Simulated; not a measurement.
Reference: LaSb (Fm-3m), PBEsol, DFPT electron-phonon coupling, linearised Boltzmann equation (plane waves, PAW, scalar-relativistic); geometry: relaxed with this functional, without spin-orbit coupling.

```yaml
crystal:
  lattice:
    - [0.00000, 3.22651, 3.22651]
    - [3.22651, 0.00000, 3.22651]
    - [3.22651, 3.22651, 0.00000]
  atoms:
    - { symbol: La, position: [0.00000, 0.00000, 0.00000] }
    - { symbol: Sb, position: [0.50000, 0.50000, 0.50000] }
```

The resistivity at 300 K is 41 μΩ·cm.

Question: Replace La by Y on the same sites and relax. What happens?

Answer: YSb (Fm-3m): volume per atom 33.6 to 28.6 Å³; resistivity at 300 K falls (41 μΩ·cm to 18.4 μΩ·cm).

Question: Swap Sb for As, keeping the structure type. How do these values move?

Answer: LaAs (Fm-3m): volume per atom 33.6 to 28.5 Å³; resistivity at 300 K rises (41 μΩ·cm to 68 μΩ·cm).

Question: Replace Sb by Bi on the same sites and relax. What happens?

Answer: LaBi (Fm-3m): volume per atom 33.6 to 35.2 Å³; resistivity at 300 K stays about the same (41 μΩ·cm to 42 μΩ·cm).

Moves up to 17 % count as about the same. Metals; harmonic phonons alone scatter; means over directions. Halving the electron mesh moves these values by up to 12 %; q meshes are mostly untested. Some of the runs warned that the eigensolver left states short of its tolerance. Spin-orbit coupling is left out.

Formula and space group known from diffraction (Crystallography Open Database), not checked to be the room-temperature form: LaAs (Fm-3m), LaBi (Fm-3m), LaSb (Fm-3m), YSb (Fm-3m). The missing spin-orbit coupling matters most for LaBi (Fm-3m).
